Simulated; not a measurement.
Al vacancy in fcc Al. All values below come from PBE, PAW (plane waves to 420 eV).

Input:

Input:
```yaml
crystal:
  lattice:
    - [12.12587784, 0.0, 0.0]
    - [0.0, 12.12587784, 0.0]
    - [0.0, 0.0, 12.12587784]
  atoms:
    - { symbol: Al, position: [0.0, 0.1666666667, 0.1666666667] }
    - { symbol: Al, position: [0.1666666667, 0.0, 0.1666666667] }
    - { symbol: Al, position: [0.1666666667, 0.1666666667, 0.0] }
    - { symbol: Al, position: [0.0, 0.0, 0.3333333333] }
    - { symbol: Al, position: [0.0, 0.1666666667, 0.5] }
    - { symbol: Al, position: [0.1666666667, 0.0, 0.5] }
    - { symbol: Al, position: [0.1666666667, 0.1666666667, 0.3333333333] }
    - { symbol: Al, position: [0.0, 0.0, 0.6666666667] }
    - { symbol: Al, position: [0.0, 0.1666666667, 0.8333333333] }
    - { symbol: Al, position: [0.1666666667, 0.0, 0.8333333333] }
    - { symbol: Al, position: [0.1666666667, 0.1666666667, 0.6666666667] }
    - { symbol: Al, position: [0.0, 0.3333333333, 0.0] }
    - { symbol: Al, position: [0.0, 0.5, 0.1666666667] }
    - { symbol: Al, position: [0.1666666667, 0.3333333333, 0.1666666667] }
    - { symbol: Al, position: [0.1666666667, 0.5, 0.0] }
    - { symbol: Al, position: [0.0, 0.3333333333, 0.3333333333] }
    - { symbol: Al, position: [0.0, 0.5, 0.5] }
    - { symbol: Al, position: [0.1666666667, 0.3333333333, 0.5] }
    - { symbol: Al, position: [0.1666666667, 0.5, 0.3333333333] }
    - { symbol: Al, position: [0.0, 0.3333333333, 0.6666666667] }
    - { symbol: Al, position: [0.0, 0.5, 0.8333333333] }
    - { symbol: Al, position: [0.1666666667, 0.3333333333, 0.8333333333] }
    - { symbol: Al, position: [0.1666666667, 0.5, 0.6666666667] }
    - { symbol: Al, position: [0.0, 0.6666666667, 0.0] }
    - { symbol: Al, position: [0.0, 0.8333333333, 0.1666666667] }
    - { symbol: Al, position: [0.1666666667, 0.6666666667, 0.1666666667] }
    - { symbol: Al, position: [0.1666666667, 0.8333333333, 0.0] }
    - { symbol: Al, position: [0.0, 0.6666666667, 0.3333333333] }
    - { symbol: Al, position: [0.0, 0.8333333333, 0.5] }
    - { symbol: Al, position: [0.1666666667, 0.6666666667, 0.5] }
    - { symbol: Al, position: [0.1666666667, 0.8333333333, 0.3333333333] }
    - { symbol: Al, position: [0.0, 0.6666666667, 0.6666666667] }
    - { symbol: Al, position: [0.0, 0.8333333333, 0.8333333333] }
    - { symbol: Al, position: [0.1666666667, 0.6666666667, 0.8333333333] }
    - { symbol: Al, position: [0.1666666667, 0.8333333333, 0.6666666667] }
    - { symbol: Al, position: [0.3333333333, 0.0, 0.0] }
    - { symbol: Al, position: [0.3333333333, 0.1666666667, 0.1666666667] }
    - { symbol: Al, position: [0.5, 0.0, 0.1666666667] }
    - { symbol: Al, position: [0.5, 0.1666666667, 0.0] }
    - { symbol: Al, position: [0.3333333333, 0.0, 0.3333333333] }
    - { symbol: Al, position: [0.3333333333, 0.1666666667, 0.5] }
    - { symbol: Al, position: [0.5, 0.0, 0.5] }
    - { symbol: Al, position: [0.5, 0.1666666667, 0.3333333333] }
    - { symbol: Al, position: [0.3333333333, 0.0, 0.6666666667] }
    - { symbol: Al, position: [0.3333333333, 0.1666666667, 0.8333333333] }
    - { symbol: Al, position: [0.5, 0.0, 0.8333333333] }
    - { symbol: Al, position: [0.5, 0.1666666667, 0.6666666667] }
    - { symbol: Al, position: [0.3333333333, 0.3333333333, 0.0] }
    - { symbol: Al, position: [0.3333333333, 0.5, 0.1666666667] }
    - { symbol: Al, position: [0.5, 0.3333333333, 0.1666666667] }
    - { symbol: Al, position: [0.5, 0.5, 0.0] }
    - { symbol: Al, position: [0.3333333333, 0.3333333333, 0.3333333333] }
    - { symbol: Al, position: [0.3333333333, 0.5, 0.5] }
    - { symbol: Al, position: [0.5, 0.3333333333, 0.5] }
    - { symbol: Al, position: [0.5, 0.5, 0.3333333333] }
    - { symbol: Al, position: [0.3333333333, 0.3333333333, 0.6666666667] }
    - { symbol: Al, position: [0.3333333333, 0.5, 0.8333333333] }
    - { symbol: Al, position: [0.5, 0.3333333333, 0.8333333333] }
    - { symbol: Al, position: [0.5, 0.5, 0.6666666667] }
    - { symbol: Al, position: [0.3333333333, 0.6666666667, 0.0] }
    - { symbol: Al, position: [0.3333333333, 0.8333333333, 0.1666666667] }
    - { symbol: Al, position: [0.5, 0.6666666667, 0.1666666667] }
    - { symbol: Al, position: [0.5, 0.8333333333, 0.0] }
    - { symbol: Al, position: [0.3333333333, 0.6666666667, 0.3333333333] }
    - { symbol: Al, position: [0.3333333333, 0.8333333333, 0.5] }
    - { symbol: Al, position: [0.5, 0.6666666667, 0.5] }
    - { symbol: Al, position: [0.5, 0.8333333333, 0.3333333333] }
    - { symbol: Al, position: [0.3333333333, 0.6666666667, 0.6666666667] }
    - { symbol: Al, position: [0.3333333333, 0.8333333333, 0.8333333333] }
    - { symbol: Al, position: [0.5, 0.6666666667, 0.8333333333] }
    - { symbol: Al, position: [0.5, 0.8333333333, 0.6666666667] }
    - { symbol: Al, position: [0.6666666667, 0.0, 0.0] }
    - { symbol: Al, position: [0.6666666667, 0.1666666667, 0.1666666667] }
    - { symbol: Al, position: [0.8333333333, 0.0, 0.1666666667] }
    - { symbol: Al, position: [0.8333333333, 0.1666666667, 0.0] }
    - { symbol: Al, position: [0.6666666667, 0.0, 0.3333333333] }
    - { symbol: Al, position: [0.6666666667, 0.1666666667, 0.5] }
    - { symbol: Al, position: [0.8333333333, 0.0, 0.5] }
    - { symbol: Al, position: [0.8333333333, 0.1666666667, 0.3333333333] }
    - { symbol: Al, position: [0.6666666667, 0.0, 0.6666666667] }
    - { symbol: Al, position: [0.6666666667, 0.1666666667, 0.8333333333] }
    - { symbol: Al, position: [0.8333333333, 0.0, 0.8333333333] }
    - { symbol: Al, position: [0.8333333333, 0.1666666667, 0.6666666667] }
    - { symbol: Al, position: [0.6666666667, 0.3333333333, 0.0] }
    - { symbol: Al, position: [0.6666666667, 0.5, 0.1666666667] }
    - { symbol: Al, position: [0.8333333333, 0.3333333333, 0.1666666667] }
    - { symbol: Al, position: [0.8333333333, 0.5, 0.0] }
    - { symbol: Al, position: [0.6666666667, 0.3333333333, 0.3333333333] }
    - { symbol: Al, position: [0.6666666667, 0.5, 0.5] }
    - { symbol: Al, position: [0.8333333333, 0.3333333333, 0.5] }
    - { symbol: Al, position: [0.8333333333, 0.5, 0.3333333333] }
    - { symbol: Al, position: [0.6666666667, 0.3333333333, 0.6666666667] }
    - { symbol: Al, position: [0.6666666667, 0.5, 0.8333333333] }
    - { symbol: Al, position: [0.8333333333, 0.3333333333, 0.8333333333] }
    - { symbol: Al, position: [0.8333333333, 0.5, 0.6666666667] }
    - { symbol: Al, position: [0.6666666667, 0.6666666667, 0.0] }
    - { symbol: Al, position: [0.6666666667, 0.8333333333, 0.1666666667] }
    - { symbol: Al, position: [0.8333333333, 0.6666666667, 0.1666666667] }
    - { symbol: Al, position: [0.8333333333, 0.8333333333, 0.0] }
    - { symbol: Al, position: [0.6666666667, 0.6666666667, 0.3333333333] }
    - { symbol: Al, position: [0.6666666667, 0.8333333333, 0.5] }
    - { symbol: Al, position: [0.8333333333, 0.6666666667, 0.5] }
    - { symbol: Al, position: [0.8333333333, 0.8333333333, 0.3333333333] }
    - { symbol: Al, position: [0.6666666667, 0.6666666667, 0.6666666667] }
    - { symbol: Al, position: [0.6666666667, 0.8333333333, 0.8333333333] }
    - { symbol: Al, position: [0.8333333333, 0.6666666667, 0.8333333333] }
    - { symbol: Al, position: [0.8333333333, 0.8333333333, 0.6666666667] }
  host:
    repeats: [3, 3, 3]
    atoms:
      - { symbol: Al, position: [0.0, 0.0, 0.0] }
      - { symbol: Al, position: [0.0, 0.5, 0.5] }
      - { symbol: Al, position: [0.5, 0.0, 0.5] }
      - { symbol: Al, position: [0.5, 0.5, 0.0] }
basis:
  ecutwfc: 420
  ecutrho_ratio: 4
  xc_grid: 2
kpoints:
  mp_grid: { grid: [4, 4, 4], shift: [0.5, 0.5, 0.5] }
hamiltonian:
  xc: pbe
  dispersion: none
  pseudopotentials: { kind: paw }
scf:
  n_extra_bands: 42
  occupations: { method: fermi_dirac, width: 0.05 }
relax:
  f_tol: 0.02
  max_steps: 90
checkpoint:
  write: qp0m0.run
  write_every: 1000
output:
  forces: true
```

Log, shortened and rounded:

```
Relaxation: its limit of steps is 90 (relax.max_steps)
WARN dft: RAYON_NUM_THREADS=8 ignored (pool sized by the plan → 8); use --threads N
Pseudopotentials: kind: paw
Pseudopotential: Al, paw, valence charge 3
Functional definition: PBE
Crystal: 107 atoms, lattice volume = 1782.952 Å³
Basis set: ecut = 420 eV, 34889 PW (Γ), exchange–correlation on 180×180×180 points (8 copies of the dense FFT grid, shifted against one another)
Bands: 203, of which v1, the nominal top of the filled ones, is band 161 counted from 1 (160 counted from 0)
Symmetry: 48 space group operations
Space group: Pm-3m (ITA 221), of the structure as read, at distance tolerance 1.2e-4 Å
k-points: 4 of 64
Initial density: superposition of atomic densities (neutral atoms: chi_scale 0, normalization atom), corrected by the library's trained network
Initial wavefunctions: pseudopotential atomic-orbital guess
Eigensolver: davidson
Functional: x = pbe(κ = 0.804, μ = 0.219515), c = pbe(β = 0.066725)
SCF iter   1: F=—  HF=-57512.155835 eV  |F-HF|=—  |Δ(HF+E_count)|=         —  Δρ=6.13e-4  dr2=2.36e-2  ethr=1.77e-3  ⟨swp⟩=8.0  Hψ=4302  notcnv=0
all-band conjugate gradients solve this SCF's bands
preconditioner: auto → Kerker (q_TF=auto, 2.050 Å⁻¹)
SCF iter   2: F=—  HF=-57512.159692 eV  |F-HF|=—  |Δ(HF+E_count)|=   3.86e-3  Δρ=3.64e-4  dr2=8.45e-3  ethr=7.36e-6  ⟨swp⟩=3.2  Hψ=1674  notcnv=0
SCF iter   3: F=—  HF=-57512.159929 eV  |F-HF|=—  |Δ(HF+E_count)|=   2.37e-4  Δρ=6.86e-5  dr2=3.07e-4  ethr=2.63e-6  ⟨swp⟩=2.2  Hψ=1130  notcnv=0
SCF iter   4: F=—  HF=-57512.159992 eV  |F-HF|=—  |Δ(HF+E_count)|=   6.33e-5  Δρ=3.14e-5  dr2=6.17e-5  ethr=9.55e-8  ⟨swp⟩=2.0  Hψ=1346  notcnv=0
iter 5 did not close the SCF: its close was put off for the readings that it lacked (scf_convergence_deferred on its scf_iter line)
SCF iter   5: F=-57512.160011 eV  HF=-57512.160010 eV  |F-HF|=5.83e-7  |Δ(HF+E_count)|=   1.80e-5  Δρ=9.29e-6  dr2=3.28e-6  ethr=1.92e-8  ⟨swp⟩=2.0  Hψ=1420  notcnv=0
SCF iter   6: F=-57512.160011 eV  HF=-57512.160011 eV  |F-HF|=3.96e-8  |Δ(HF+E_count)|=   1.25e-6  Δρ=1.87e-6  dr2=1.35e-7  ethr=1.02e-9  ⟨swp⟩=2.5  Hψ=2884  notcnv=0
SCF 1 converged in 6 iterations: F = -57512.160011 eV  dr2 = 1.35e-7
relax step   1: F+E_penalty+E_count = -57512.16001127 eV  Δ(F+E_penalty+E_count) = +0.000e0 eV  max|allowed force component| = 1.668e-1 eV/Å  Δτ_max = 0.0000 Å  (6 SCF iters, dr2 threshold 1.00e-5 eV, accepted)
[...]
  atom  37  Al     0.00019408     0.00006203     0.00006203
  atom  38  Al    -0.00000000    -0.00000000     0.00051919
  atom  39  Al     0.00000000     0.00051919     0.00000000
  atom  40  Al    -0.00236262     0.00000000    -0.00236262
  atom  41  Al    -0.00048562    -0.00140615    -0.00000000
  atom  42  Al    -0.00000000     0.00000000    -0.00000000
  atom  43  Al    -0.00000000    -0.00140615    -0.00048562
  atom  44  Al    -0.00236262     0.00000000     0.00236262
  atom  45  Al     0.00019408     0.00006203    -0.00006203
  atom  46  Al     0.00000000    -0.00000000    -0.00051919
  atom  47  Al    -0.00000000    -0.00140615     0.00048562
  atom  48  Al    -0.00236262    -0.00236262     0.00000000
  atom  49  Al    -0.00048562     0.00000000    -0.00140615
  atom  50  Al    -0.00000000    -0.00048562    -0.00140615
  atom  51  Al    -0.00000000     0.00000000     0.00000000
  atom  52  Al    -0.00065561    -0.00065561    -0.00065561
  atom  53  Al    -0.00037975    -0.00000000     0.00000000
  atom  54  Al    -0.00000000    -0.00037975     0.00000000
  atom  55  Al    -0.00000000     0.00000000    -0.00037975
  atom  56  Al    -0.00065561    -0.00065561     0.00065561
  atom  57  Al    -0.00048562     0.00000000     0.00140615
  atom  58  Al    -0.00000000    -0.00048562     0.00140615
  atom  59  Al    -0.00000000     0.00000000     0.00037975
  atom  60  Al    -0.00236262     0.00236262    -0.00000000
  atom  61  Al     0.00019408    -0.00006203     0.00006203
  atom  62  Al     0.00000000     0.00048562    -0.00140615
  atom  63  Al    -0.00000000    -0.00051919     0.00000000
  atom  64  Al    -0.00065561     0.00065561    -0.00065561
  atom  65  Al    -0.00048562     0.00140615    -0.00000000
  atom  66  Al     0.00000000     0.00037975     0.00000000
  atom  67  Al     0.00000000     0.00140615    -0.00048562
  atom  68  Al    -0.00065561     0.00065561     0.00065561
  atom  69  Al     0.00019408    -0.00006203    -0.00006203
  atom  70  Al     0.00000000     0.00048562     0.00140615
  atom  71  Al     0.00000000     0.00140615     0.00048562
  atom  72  Al    -0.00340132     0.00000000     0.00000000
  atom  73  Al    -0.00019408     0.00006203     0.00006203
  atom  74  Al    -0.00150685     0.00000000     0.00150685
  atom  75  Al    -0.00150685     0.00150685    -0.00000000
  atom  76  Al     0.00236262    -0.00000000    -0.00236262
  atom  77  Al     0.00048562    -0.00140615    -0.00000000
  atom  78  Al    -0.00051919    -0.00000000     0.00000000
  atom  79  Al    -0.00006203     0.00006203     0.00019408
  atom  80  Al     0.00236262    -0.00000000     0.00236262
  atom  81  Al    -0.00019408     0.00006203    -0.00006203
  atom  82  Al    -0.00150685     0.00000000    -0.00150685
  atom  83  Al    -0.00006203     0.00006203    -0.00019408
  atom  84  Al     0.00236262    -0.00236262    -0.00000000
  atom  85  Al     0.00048562    -0.00000000    -0.00140615
  atom  86  Al    -0.00006203     0.00019408     0.00006203
  atom  87  Al    -0.00051919     0.00000000    -0.00000000
  atom  88  Al     0.00065561    -0.00065561    -0.00065561
  atom  89  Al     0.00037975    -0.00000000    -0.00000000
  atom  90  Al     0.00140615    -0.00048562    -0.00000000
  atom  91  Al     0.00140615     0.00000000    -0.00048562
  atom  92  Al     0.00065561    -0.00065561     0.00065561
  atom  93  Al     0.00048562    -0.00000000     0.00140615
  atom  94  Al    -0.00006203     0.00019408    -0.00006203
  atom  95  Al     0.00140615    -0.00000000     0.00048562
  atom  96  Al     0.00236262     0.00236262     0.00000000
  atom  97  Al    -0.00019408    -0.00006203     0.00006203
  atom  98  Al    -0.00006203    -0.00019408     0.00006203
  atom  99  Al    -0.00150685    -0.00150685    -0.00000000
  atom 100  Al     0.00065561     0.00065561    -0.00065561
  atom 101  Al     0.00048562     0.00140615    -0.00000000
  atom 102  Al     0.00140615     0.00048562     0.00000000
  atom 103  Al    -0.00006203    -0.00006203     0.00019408
  atom 104  Al     0.00065561     0.00065561     0.00065561
  atom 105  Al    -0.00019408    -0.00006203    -0.00006203
  atom 106  Al    -0.00006203    -0.00019408    -0.00006203
  atom 107  Al    -0.00006203    -0.00006203    -0.00019408
  max |Σ_I F_I| component: 6.94e-18 eV/Å
--- Band table ---
  band table: none
--- Relaxed structure (3 steps of the walk, 3 accepted, 0 SCFs on fresh bases) ---
  F+E_penalty+E_count = -57512.24407980 eV   max|allowed force component| = 3.401e-3 eV/Å
  atoms:
    - { symbol: Al, position: [2.37319e-20, 0.163475, 0.163475] }
    - { symbol: Al, position: [0.163475, -5.14747e-20, 0.163475] }
    - { symbol: Al, position: [0.163475, 0.163475, -6.55133e-20] }
    - { symbol: Al, position: [2.37319e-20, -5.14747e-20, 0.332646] }
    - { symbol: Al, position: [2.37319e-20, 0.166519, 0.5] }
    - { symbol: Al, position: [0.166519, -5.14747e-20, 0.5] }
    - { symbol: Al, position: [0.166374, 0.166374, 0.332835] }
    - { symbol: Al, position: [2.37319e-20, -5.14747e-20, 0.667354] }
    - { symbol: Al, position: [2.37319e-20, 0.163475, 0.836525] }
    - { symbol: Al, position: [0.163475, -5.14747e-20, 0.836525] }
    - { symbol: Al, position: [0.166374, 0.166374, 0.667165] }
    - { symbol: Al, position: [2.37319e-20, 0.332646, -6.55133e-20] }
    - { symbol: Al, position: [2.37319e-20, 0.5, 0.166519] }
    - { symbol: Al, position: [0.166374, 0.332835, 0.166374] }
    - { symbol: Al, position: [0.166519, 0.5, -6.55133e-20] }
    - { symbol: Al, position: [2.37319e-20, 0.332154, 0.332154] }
    - { symbol: Al, position: [2.37319e-20, 0.5, 0.5] }
    - { symbol: Al, position: [0.166336, 0.333140, 0.5] }
    - { symbol: Al, position: [0.166336, 0.5, 0.333140] }
    - { symbol: Al, position: [2.37319e-20, 0.332154, 0.667846] }
    - { symbol: Al, position: [2.37319e-20, 0.5, 0.833481] }
    - { symbol: Al, position: [0.166374, 0.332835, 0.833626] }
    - { symbol: Al, position: [0.166336, 0.5, 0.666860] }
    - { symbol: Al, position: [2.37319e-20, 0.667354, -6.55133e-20] }
    - { symbol: Al, position: [2.37319e-20, 0.836525, 0.163475] }
    - { symbol: Al, position: [0.166374, 0.667165, 0.166374] }
    - { symbol: Al, position: [0.163475, 0.836525, -6.55133e-20] }
    - { symbol: Al, position: [2.37319e-20, 0.667846, 0.332154] }
    - { symbol: Al, position: [2.37319e-20, 0.833481, 0.5] }
    - { symbol: Al, position: [0.166336, 0.666860, 0.5] }
    - { symbol: Al, position: [0.166374, 0.833626, 0.332835] }
    - { symbol: Al, position: [2.37319e-20, 0.667846, 0.667846] }
    - { symbol: Al, position: [2.37319e-20, 0.836525, 0.836525] }
    - { symbol: Al, position: [0.166374, 0.667165, 0.833626] }
    - { symbol: Al, position: [0.166374, 0.833626, 0.667165] }
    - { symbol: Al, position: [0.332646, -5.14747e-20, -6.55133e-20] }
    - { symbol: Al, position: [0.332835, 0.166374, 0.166374] }
    - { symbol: Al, position: [0.5, -5.14747e-20, 0.166519] }
    - { symbol: Al, position: [0.5, 0.166519, -6.55133e-20] }
    - { symbol: Al, position: [0.332154, -5.14747e-20, 0.332154] }
    - { symbol: Al, position: [0.333140, 0.166336, 0.5] }
    - { symbol: Al, position: [0.5, -5.14747e-20, 0.5] }
    - { symbol: Al, position: [0.5, 0.166336, 0.333140] }
    - { symbol: Al, position: [0.332154, -5.14747e-20, 0.667846] }
    - { symbol: Al, position: [0.332835, 0.166374, 0.833626] }
    - { symbol: Al, position: [0.5, -5.14747e-20, 0.833481] }
    - { symbol: Al, position: [0.5, 0.166336, 0.666860] }
    - { symbol: Al, position: [0.332154, 0.332154, -6.55133e-20] }
    - { symbol: Al, position: [0.333140, 0.5, 0.166336] }
    - { symbol: Al, position: [0.5, 0.333140, 0.166336] }
    - { symbol: Al, position: [0.5, 0.5, -6.55133e-20] }
    - { symbol: Al, position: [0.333343, 0.333343, 0.333343] }
    - { symbol: Al, position: [0.333070, 0.5, 0.5] }
    - { symbol: Al, position: [0.5, 0.333070, 0.5] }
    - { symbol: Al, position: [0.5, 0.5, 0.333070] }
    - { symbol: Al, position: [0.333343, 0.333343, 0.666657] }
    - { symbol: Al, position: [0.333140, 0.5, 0.833664] }
    - { symbol: Al, position: [0.5, 0.333140, 0.833664] }
    - { symbol: Al, position: [0.5, 0.5, 0.666930] }
    - { symbol: Al, position: [0.332154, 0.667846, -6.55133e-20] }
    - { symbol: Al, position: [0.332835, 0.833626, 0.166374] }
    - { symbol: Al, position: [0.5, 0.666860, 0.166336] }
    - { symbol: Al, position: [0.5, 0.833481, -6.55133e-20] }
    - { symbol: Al, position: [0.333343, 0.666657, 0.333343] }
    - { symbol: Al, position: [0.333140, 0.833664, 0.5] }
    - { symbol: Al, position: [0.5, 0.666930, 0.5] }
    - { symbol: Al, position: [0.5, 0.833664, 0.333140] }
    - { symbol: Al, position: [0.333343, 0.666657, 0.666657] }
    - { symbol: Al, position: [0.332835, 0.833626, 0.833626] }
    - { symbol: Al, position: [0.5, 0.666860, 0.833664] }
    - { symbol: Al, position: [0.5, 0.833664, 0.666860] }
    - { symbol: Al, position: [0.667354, -5.14747e-20, -6.55133e-20] }
    - { symbol: Al, position: [0.667165, 0.166374, 0.166374] }
    - { symbol: Al, position: [0.836525, -5.14747e-20, 0.163475] }
    - { symbol: Al, position: [0.836525, 0.163475, -6.55133e-20] }
    - { symbol: Al, position: [0.667846, -5.14747e-20, 0.332154] }
    - { symbol: Al, position: [0.666860, 0.166336, 0.5] }
    - { symbol: Al, position: [0.833481, -5.14747e-20, 0.5] }
    - { symbol: Al, position: [0.833626, 0.166374, 0.332835] }
    - { symbol: Al, position: [0.667846, -5.14747e-20, 0.667846] }
    - { symbol: Al, position: [0.667165, 0.166374, 0.833626] }
    - { symbol: Al, position: [0.836525, -5.14747e-20, 0.836525] }
    - { symbol: Al, position: [0.833626, 0.166374, 0.667165] }
    - { symbol: Al, position: [0.667846, 0.332154, -6.55133e-20] }
    - { symbol: Al, position: [0.666860, 0.5, 0.166336] }
    - { symbol: Al, position: [0.833626, 0.332835, 0.166374] }
    - { symbol: Al, position: [0.833481, 0.5, -6.55133e-20] }
    - { symbol: Al, position: [0.666657, 0.333343, 0.333343] }
    - { symbol: Al, position: [0.666930, 0.5, 0.5] }
    - { symbol: Al, position: [0.833664, 0.333140, 0.5] }
    - { symbol: Al, position: [0.833664, 0.5, 0.333140] }
    - { symbol: Al, position: [0.666657, 0.333343, 0.666657] }
    - { symbol: Al, position: [0.666860, 0.5, 0.833664] }
    - { symbol: Al, position: [0.833626, 0.332835, 0.833626] }
    - { symbol: Al, position: [0.833664, 0.5, 0.666860] }
    - { symbol: Al, position: [0.667846, 0.667846, -6.55133e-20] }
    - { symbol: Al, position: [0.667165, 0.833626, 0.166374] }
    - { symbol: Al, position: [0.833626, 0.667165, 0.166374] }
    - { symbol: Al, position: [0.836525, 0.836525, -6.55133e-20] }
    - { symbol: Al, position: [0.666657, 0.666657, 0.333343] }
    - { symbol: Al, position: [0.666860, 0.833664, 0.5] }
    - { symbol: Al, position: [0.833664, 0.666860, 0.5] }
    - { symbol: Al, position: [0.833626, 0.833626, 0.332835] }
    - { symbol: Al, position: [0.666657, 0.666657, 0.666657] }
    - { symbol: Al, position: [0.667165, 0.833626, 0.833626] }
    - { symbol: Al, position: [0.833626, 0.667165, 0.833626] }
    - { symbol: Al, position: [0.833626, 0.833626, 0.667165] }
```
